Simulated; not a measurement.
Take TaCo3 (space group R-3m, No. 166; a = 5.093 Å, c = 18.511 Å (hexagonal axes); non-magnetic) as the base. Axes: x lies along a and z along c of the hexagonal cell.

Level of theory: plane-wave PAW DFT at the PBEsol level (unnamed code 420 eV), no SOC.

Before the change:

| Quantity | Value |
|---|---|
| Shortest interatomic distance | 2.404 Å |
| Pressure | 0.0 GPa |
| Band gap | zero |

One thing is altered: the cell is compressed by 1.42 % along z with no lateral relaxation, atoms relaxed at fixed cell.

Question: What does the calculation give for the energy relative to the base, shortest interatomic distance, pressure and band gap after the change?

Answer: The energy rises by 3.9 meV/atom; the shortest interatomic distance drops by 0.004 Å to 2.400 Å; the pressure (mean of the normal stresses, compression positive) goes from zero to 4.2 GPa; the band gap stays zero.

Without a gap, meshes like the base's 9×9×9 leave anisotropic stresses uncertain by several tenths of a GPa, and small strain energies with them. The cells carry an imposed strain or load. Stability against distortions was not tested. Seeded moments were not kept for the base. All final runs are without spin polarisation.
